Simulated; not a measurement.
Consider YN in the rock salt structure (space group Fm-3m, No. 225; a = 4.820 Å). Axes: x, y, z lie along the cube axes.

The values are results of LDA, no SOC, not measurements.

Perturbation: an isotropic linear strain of −1.50 %, atoms relaxed at fixed cell.

Problem. Predict the stress tensor and what it implies for the stiffness.

Solution. Stress of the strained cell less that of the base (GPa, compression positive):
```
    9.1     0.0     0.0
    0.0     9.1     0.0
    0.0     0.0     9.1
```

Then B = −ΔP/(ΔV/V₀) with ΔV/V₀ = -0.0443 gives secant stiffness values (nonlinear terms included at this strain): B ≈ 205 GPa.

As a check, the harmonic strain energy −½ V₀ Δσ:ε is 18 meV/atom; the computed energy rise is 17 meV/atom.

The mesh was chosen for an insulator and is coarse for the gapless case. Stability against distortions was not tested. All final runs are without spin polarisation.
